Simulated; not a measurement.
The parent structure is BeTe in the zinc blende structure (space group F-43m, No. 216).

```
CELL_PARAMETERS angstrom
      0.00000     2.83176     2.83176
      2.83176     0.00000     2.83176
      2.83176     2.83176     0.00000
ATOMIC_POSITIONS crystal
  Be 0.00000 0.00000 0.00000
  Te 0.25000 0.25000 0.25000
```

Cartesian axes are those of the cell as printed.

Calculations: PBE, PAW, 420 eV (spin-orbit coupling left out).

For the base:

- Band gap: 2.03 eV
- Smallest direct gap: 3.64 eV
- Shortest interatomic distance: 2.452 Å

Modification: the cell is stretched by 1.00 % along z with no lateral relaxation, atoms relaxed at fixed cell.

Problem. Predict the new band gap.

Solution. The band gap falls by 0.02 eV, from 2.03 eV to 2.01 eV.

Problem. Predict the new smallest direct gap.

Solution. The smallest direct gap decreases by 0.035 eV, from 3.64 eV to 3.61 eV.

Problem. How does this affect the shortest interatomic distance?

Solution. The shortest interatomic distance goes up by 0.0082 Å to 2.461 Å.

With Te present, leaving out spin-orbit coupling can change the band edges. The cells carry an imposed strain or load. Stability against distortions was not tested.
